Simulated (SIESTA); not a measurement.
A working SIESTA input for LaI (P1, 4 atoms in the cell) (DFT, GGA PBEsol, numerical atomic orbitals DZP, PseudoDojo PBEsol standard norm-conserving potentials (rewritten from UPF to PSML)):

```
# files in the folder: La.psml I.psml (PseudoDojo PBEsol standard)
SystemName  LaI
SystemLabel lai

NumberOfAtoms                4
NumberOfSpecies              2
%block ChemicalSpeciesLabel
  1 57 La
  2 53 I
%endblock ChemicalSpeciesLabel
LatticeConstant              3.979100 Ang
%block LatticeVectors
     1.000000000    0.000000000    0.000000000
    -0.500000000    0.866025483    0.000000000
     0.000000000    0.000000000    2.456399688
%endblock LatticeVectors
AtomicCoordinatesFormat      Ang
%block AtomicCoordinatesAndAtomicSpecies
     0.010584406    0.030317926    4.912386688  1
    -0.018244173   -0.034694348   -0.004906679  1
     2.029643412    1.097923805    7.346822529  2
    -0.032435634    2.352458063    2.407087462  2
%endblock AtomicCoordinatesAndAtomicSpecies

XC.functional                GGA
XC.authors                   PBEsol
PAO.BasisSize                DZP
PAO.EnergyShift              0.01 Ry
MeshCutoff                   400 Ry
%block kgrid.MonkhorstPack
    6   0   0  0.5
    0   6   0  0.5
    0   0   2  0.5
%endblock kgrid.MonkhorstPack
OccupationFunction           FD
ElectronicTemperature        1160.45 K

MaxSCFIterations             150
SCF.Mixer.Method             Broyden
SCF.Mixer.Weight             0.2
SCF.Mixer.History            8
SCF.DM.Tolerance             1.0E-05
Diag.ParallelOverK           true
WriteForces                  true
Charge.Mulliken              end
```

The run converged in 15 iterations: free energy E − TS -2616.1844 eV; top of the valence band (on the code's own zero) -3.31 eV; gap on the k-point mesh 0.33 eV; pressure -2.41 GPa; largest force (vector length) 0.279 eV/Å. Each of these slips is then made, one at a time:

(1)
```diff
-SystemName  LaI
+SystemName  lai
-NumberOfAtoms                4
+NumberOfAtoms                5
```

(2)
```diff
-SCF.DM.Tolerance             1.0E-05
+SCF.DM.Tolerance             1.0E-01
+SCF.H.Tolerance              1.0 eV
```

### Question
How does each altered input end?

### Answer

(1) An atom count that does not match the list of atoms. The program stopped before any SCF iteration.

(2) A convergence threshold that is too loose. The run converged in 4 iterations without an error; against the sound input the free energy goes up by 3.5 meV/atom, the pressure goes from -2.41 to -2.22 GPa, the largest force hardly changes (0.279 to 0.281 eV/Å) and the gap on the mesh hardly changes (0.328 to 0.334 eV).

The starting cell comes from a database of computed structures (which also holds hypothetical and non-ambient phases and stackings), without a prior relaxation at this level. Its atoms were displaced at random from the sites of space group no. 194. Spin-orbit coupling is off. Values carry the incompleteness of an atom-centred basis. The shifted mesh does not hold Γ, so a gap read on it misses any band edge there.

Left out of this page: 4 runs of the series outside the window shown, repeating another row's setting, or not comparable.
